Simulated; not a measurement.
The parent structure is CsSnI3 in the cubic perovskite structure (space group Pm-3m, No. 221; a = 6.130 Å).

Now apply this change: cell and atoms relaxed at a pressure of 15 GPa.

Levels (PAW): PBEsol (420 eV, without spin-orbit coupling); r2SCAN (500 eV, spin-orbit coupling left out).

The geometry is relaxed with PBEsol.

| Property | Result |
|---|---|
| PBEsol pressure | 15.0 GPa |

With r2SCAN at the same geometry, the pressure rises by 2.7 GPa to 17.7 GPa.

Single points use the geometry relaxed with PBEsol. Their cutoffs differ, which shifts pressures a little. Load acts through the strain it causes; cell and atoms are relaxed under it. Stability against distortions was not tested. No other phases were tried under pressure. All final runs are without spin polarisation. Many cubic perovskites are stable only at high temperature; tilts and polar distortions were not tested.
